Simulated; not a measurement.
C under load (space group Fd-3m), r2SCAN, rigid bands run with an electronic-structure code. Condition of this run: hydrostatic pressure of -22 GPa (compression positive) (the target of the relaxation). Band gap 4.25 eV, N_c = 5.21e19 cm⁻³ and N_v = 3.66e19 cm⁻³ at 300 K, conductivity masses of 0.387 mₑ (electrons) and 0.455 mₑ (holes). Take k_BT = 0.02585 eV.

Problem. Find the intrinsic carrier density and the intrinsic Fermi level.

Solution. n_i = √(N_c N_v) exp(−E_g/2k_BT) = 4.37e19 × exp(−82.20) = 8.7e-17 cm⁻³. The level lies (k_BT/2) ln(N_v/N_c) = -5 meV from mid-gap (positive towards the conduction band). Each 0.1 eV added to the gap lowers n_i by a factor of 6.9.

Problem. A film of it is 8 nm thick. Estimate the confinement energies in an infinite well.

Solution. ħ²π²/(2m t²) = 0.376 eV·nm²/(m/mₑ × t²) gives 15.2 meV for electrons and 12.9 meV for holes, so the gap would widen to about 4.28 eV. Finite barriers and nonparabolic bands lower this, and with several valleys or bands the heaviest mass along the normal sets the lowest level, not this average.

Problem. What built-in voltage has an abrupt junction with N_A = 1e17 and N_D = 1e18 cm⁻³, all dopants ionised?

Solution. V_bi = E_g/e − (k_BT/e) ln(N_c N_v/(N_A N_D)) = 4.25 − 0.02585 × 9.86 = 4.00 V, for the computed gap.

Rigid bands with the computed gap; masses take one relaxation time for all states. Spin-orbit coupling is left out. Geometry: cell and atoms relaxed with PBEsol.
